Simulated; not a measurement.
Cost and result by functional for the adsorption energy of H on the 1x1 (100) surface of rock-salt ZrC (cut with top plane C + Zr), one in a 2x2 cell, started at the site 'bridge C-Zr (span 2.4 Å)', in the program (plane waves, PAW). Single points on the PBE structure, on one kind of machine; costs are rough ratios of the slab run's core time (references not counted) to the cheapest single point. r2SCAN's cost holds its higher cutoff (500 against 420 eV). Differences are taken against r2SCAN for comparison alone: no measured value is at hand, so the table doesn't rank accuracy.

Host crystal: rock-salt ZrC, a metal or without a clear band gap (PBE).

Model: 33-atom slab, 7.0 Å thick at the start under the adsorbate (thin: gaps and levels are the slab's own), 4x4x1 mesh, Fermi-Dirac 0.1 eV, dipole correction, 16 atoms held, the rest relaxed; start symmetry kept, larger cells not searched; no spin, no spin-orbit, no U, no dispersion correction. At the end it is bonded to C. In PBE it is, or lies within 0.03 eV of, the lowest of the starts that converged. These notes are the PBE run's. Adsorption energies are against ½ H2(g). A negative adsorption energy means that the adsorbate is more stable on the surface than in its reference.

```tsv
functional	relative cost	adsorption energy (eV)	less r2SCAN (eV)
RPBE	1	-0.41	0.18
r2SCAN	2	-0.60	0.00
PBE (the relaxed run's value)	–	-0.56	0.04
```

The values span 0.18 eV, while the single points' costs differ by a factor of roughly 2. Differences are of unrounded values.

The program is a first-principles code.
